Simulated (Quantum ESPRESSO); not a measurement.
## Input and output of a self-consistent single point for SiO2 (P3_221, 9 atoms in the cell) (Quantum ESPRESSO)

Computed with PBE, GBRV 1.5 ultrasoft (PBE) pseudopotentials (plane waves; Quantum ESPRESSO 7.5).

Input:

```fortran
&CONTROL
   calculation = 'scf',
   prefix = 'SiO2',
   outdir = './tmp',
   pseudo_dir = './',
   verbosity = 'high',
   tprnfor = .true.,
   tstress = .true.,
/
&SYSTEM
   ibrav = 4,
   A = 4.85411987,
   C = 5.36264800,
   nat = 9,
   ntyp = 2,
   ecutwfc = 40,
   ecutrho = 200,
   occupations = 'fixed',
   nbnd = 32,
/
&ELECTRONS
   conv_thr = 1e-10,
/
ATOMIC_SPECIES
Si    28.0850  si_pbe_v1.uspp.F.UPF
O     15.9990  o_pbe_v1.2.uspp.F.UPF
ATOMIC_POSITIONS {crystal}
Si    0.00000000    0.46880000    0.33333333
Si    0.53120000    0.53120000    0.00000000
Si    0.46880000    0.00000000    0.66666667
O     0.14454000    0.73144000    0.54782000
O     0.26856000    0.41310000    0.21448667
O     0.58690000    0.85546000    0.88115333
O     0.73144000    0.14454000    0.45218000
O     0.41310000    0.26856000    0.78551333
O     0.85546000    0.58690000    0.11884667
K_POINTS {automatic}
8 8 6  0 0 0
```

Output, abridged:

```
     G-vector sticks info
     --------------------
     sticks:   dense  smooth     PW     G-vecs:    dense   smooth      PW
     Sum        1159     925    271                35271    25217    3977

     bravais-lattice index     =            4
     lattice parameter (alat)  =       9.1730  a.u.
     unit-cell volume          =     738.4609 (a.u.)^3
     number of atoms/cell      =            9
     number of atomic types    =            2
     number of electrons       =        48.00
     number of Kohn-Sham states=           32
     kinetic-energy cutoff     =      40.0000  Ry
     charge density cutoff     =     200.0000  Ry
     scf convergence threshold =      1.0E-10
     mixing beta               =       0.7000
     number of iterations used =            8  plain     mixing
     Exchange-correlation= SLA  PW   PBE  PBE
                           (   1   4   3   4   0   0   0)

     crystal axes: (cart. coord. in units of alat)
               a(1) = (   1.000000   0.000000   0.000000 )
               a(2) = (  -0.500000   0.866025   0.000000 )
               a(3) = (   0.000000   0.000000   1.104762 )

     reciprocal axes: (cart. coord. in units 2 pi/alat)
               b(1) = (  1.000000  0.577350 -0.000000 )
               b(2) = (  0.000000  1.154701  0.000000 )
               b(3) = (  0.000000 -0.000000  0.905172 )

     ./si_pbe_v1.uspp.F.UPF
     Pseudo is Ultrasoft + core correction, Zval =  4.0
     Using radial grid of  899 points,  6 beta functions with:
     Q(r) pseudized with  8 coefficients,  rinner =    0.900   0.900   0.900
                                                       0.900   0.900

     ./o_pbe_v1.2.uspp.F.UPF
     Pseudo is Ultrasoft + core correction, Zval =  6.0
     Using radial grid of  737 points,  5 beta functions with:
     Q(r) pseudized with  8 coefficients,  rinner =    0.900   0.900   0.900
                                                       0.900   0.900

   [... lines left out ...]
         1        Si     tau(   1) = (  0.0000000  0.4688000  0.3333333  )
         2        Si     tau(   2) = (  0.5312000  0.5312000  0.0000000  )
         3        Si     tau(   3) = (  0.4688000  0.0000000  0.6666667  )
         4        O      tau(   4) = (  0.1445400  0.7314400  0.5478200  )
         5        O      tau(   5) = (  0.2685600  0.4131000  0.2144867  )
         6        O      tau(   6) = (  0.5869000  0.8554600  0.8811533  )
         7        O      tau(   7) = (  0.7314400  0.1445400  0.4521800  )
         8        O      tau(   8) = (  0.4131000  0.2685600  0.7855133  )
         9        O      tau(   9) = (  0.8554600  0.5869000  0.1188467  )

     number of k points=    50
                       cart. coord. in units 2pi/alat
        k(    1) = (   0.0000000   0.0000000   0.0000000), wk =   0.0052083
        k(    2) = (   0.0000000   0.0000000   0.1508620), wk =   0.0104167
        k(    3) = (   0.0000000   0.0000000   0.3017241), wk =   0.0104167
   [... 47 lines left out ...]

     Dense  grid:    35271 G-vectors     FFT dimensions: (  45,  45,  45)

     Smooth grid:    25217 G-vectors     FFT dimensions: (  40,  40,  45)

     Initial potential from superposition of free atoms

     starting charge      47.9980, renormalised to      48.0000
     Self-consistent Calculation

     iteration #  1     ecut=    40.00 Ry     beta= 0.70
     Davidson diagonalization with overlap

---- Real-time Memory Report at c_bands before calling an iterative solver
           155 MiB given to the printing process from OS
           111 MiB allocation reported by mallinfo(arena+hblkhd)
------------------
     ethr =  1.00E-02,  avg # of iterations =  3.9

     total energy              =    -222.55410916 Ry
     estimated scf accuracy    <       2.39526271 Ry

     iteration #  2     ecut=    40.00 Ry     beta= 0.70
     Davidson diagonalization with overlap

---- Real-time Memory Report at c_bands before calling an iterative solver
           248 MiB given to the printing process from OS
           124 MiB allocation reported by mallinfo(arena+hblkhd)
------------------
     ethr =  4.99E-03,  avg # of iterations =  2.2

     total energy              =    -223.29986947 Ry
     estimated scf accuracy    <       1.37382327 Ry

     iteration #  3     ecut=    40.00 Ry     beta= 0.70
   [... lines left out ...]
------------------
     ethr =  2.86E-03,  avg # of iterations =  2.0

     total energy              =    -223.52708280 Ry
     estimated scf accuracy    <       0.01230352 Ry

   [... 7 blocks of this kind left out ...]

     iteration # 11     ecut=    40.00 Ry     beta= 0.70
     Davidson diagonalization with overlap

---- Real-time Memory Report at c_bands before calling an iterative solver
           254 MiB given to the printing process from OS
           130 MiB allocation reported by mallinfo(arena+hblkhd)
------------------
     ethr =  9.64E-13,  avg # of iterations =  1.9

     total energy              =    -223.53317574 Ry
     estimated scf accuracy    <          4.2E-10 Ry

     iteration # 12     ecut=    40.00 Ry     beta= 0.70
     Davidson diagonalization with overlap

---- Real-time Memory Report at c_bands before calling an iterative solver
           254 MiB given to the printing process from OS
           130 MiB allocation reported by mallinfo(arena+hblkhd)
------------------
     ethr =  8.74E-13,  avg # of iterations =  2.0
     End of self-consistent calculation

          k = 0.0000 0.0000 0.0000 (  3147 PWs)   bands (ev):

   -16.7515 -15.1578 -15.1578 -14.4677 -14.4400 -14.4400  -5.4680  -5.4680
    -2.6813  -2.6377  -2.4640  -2.4640  -0.2333  -0.2333   0.0238   0.2991
     1.2919   1.2919   1.3211   1.7752   1.7752   2.1306   2.4953   2.4953
     9.0739  12.3467  12.3467  12.8206  12.8206  14.1885  14.7621  15.4137

     occupation numbers
     1.0000   1.0000   1.0000   1.0000   1.0000   1.0000   1.0000   1.0000
     1.0000   1.0000   1.0000   1.0000   1.0000   1.0000   1.0000   1.0000
     1.0000   1.0000   1.0000   1.0000   1.0000   1.0000   1.0000   1.0000
     0.0000   0.0000   0.0000   0.0000   0.0000   0.0000   0.0000   0.0000

          k = 0.0000 0.0000 0.1509 (  3171 PWs)   bands (ev):

   -16.6948 -15.5447 -14.8173 -14.4671 -14.4501 -14.4290  -6.0495  -4.7816
    -2.7963  -2.6822  -2.6595  -2.1985  -0.3156  -0.0695   0.0664   0.3979
     1.1613   1.2345   1.2823   1.4624   1.7896   2.2016   2.5066   2.6702
     9.3536  12.1929  12.3595  12.5663  13.0631  14.1213  14.4798  15.4630

     occupation numbers
     1.0000   1.0000   1.0000   1.0000   1.0000   1.0000   1.0000   1.0000
     1.0000   1.0000   1.0000   1.0000   1.0000   1.0000   1.0000   1.0000
     1.0000   1.0000   1.0000   1.0000   1.0000   1.0000   1.0000   1.0000
     0.0000   0.0000   0.0000   0.0000   0.0000   0.0000   0.0000   0.0000

   [... 48 blocks of this kind left out ...]

     highest occupied, lowest unoccupied level (ev):     2.8138    9.0739

!    total energy              =    -223.53317574 Ry
     estimated scf accuracy    <          8.0E-13 Ry

     The total energy is the sum of the following terms:
     one-electron contribution =    -102.01961632 Ry
     hartree contribution      =      77.50691619 Ry
     xc contribution           =     -58.31426743 Ry
     ewald contribution        =    -140.70620817 Ry

     convergence has been achieved in  12 iterations

     Forces acting on atoms (cartesian axes, Ry/au):

     atom    1 type  1   force =    -0.00061742    0.00106940    0.00000000
     atom    2 type  1   force =    -0.00061742   -0.00106940    0.00000000
     atom    3 type  1   force =     0.00123484    0.00000000    0.00000000
     atom    4 type  2   force =    -0.02586906   -0.00104631    0.01471426
     atom    5 type  2   force =     0.01384067   -0.02188011    0.01471426
     atom    6 type  2   force =     0.01202840    0.02292642    0.01471426
     atom    7 type  2   force =     0.01202840   -0.02292642   -0.01471426
     atom    8 type  2   force =    -0.02586906    0.00104631   -0.01471426
     atom    9 type  2   force =     0.01384067    0.02188011   -0.01471426

     Total force =     0.072976     Total SCF correction =     0.000001

          total   stress  (Ry/bohr**3)                   (kbar)     P=      143.61
   0.00097681  -0.00000000   0.00000000          143.69       -0.00        0.00
  -0.00000000   0.00097681   0.00000000           -0.00      143.69        0.00
   0.00000000   0.00000000   0.00097520            0.00        0.00      143.46

   JOB DONE.
```

The run converged in 12 iterations.

The starting cell comes from a database of computed structures (which also holds hypothetical and non-ambient phases and stackings), without a prior relaxation at this level. Its lattice was rescaled by a random factor within 2.5 % of one. With a pressure of about 14 GPa the cell is away from its equilibrium volume at this level.

Cost on one core of a shared machine: roughly 2 min.
